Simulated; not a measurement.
Layer couplings of AlAs

Some of 30 computed stackings. The model is E = E0 − Σ J_n ⟨s_i s_(i+n)⟩ a layer, n up to 3.

Methods: PBE (plane waves to 420 eV, PAW); HSE06 (plane waves to 420 eV, PAW). Geometries and values that name no level are of the first. Spin–orbit coupling is left out; PBE gaps are too small against experiment. HSE06 ran on meshes of its own (6×6×1, 6×6×2, 6×6×3); its edges and gaps are taken over the mesh and over extra points off it, mostly where PBE has its edges.

```csv
Hägg sequence,E − E(3C) (meV a layer)
--+-++,+7.0
--++,+4.8
--+-+-++-+,+8.7
--------++,+1.9
--+,+7.0
---++,+3.7
---+++,+3.1
--+-++--++,+6.1
-+,+11.4
```

Problem. Fit the couplings to all stackings.

Solution. J1 = +5.7, J2 = -0.5, J3 = -0.1 meV, rms error 0.0 meV a layer.
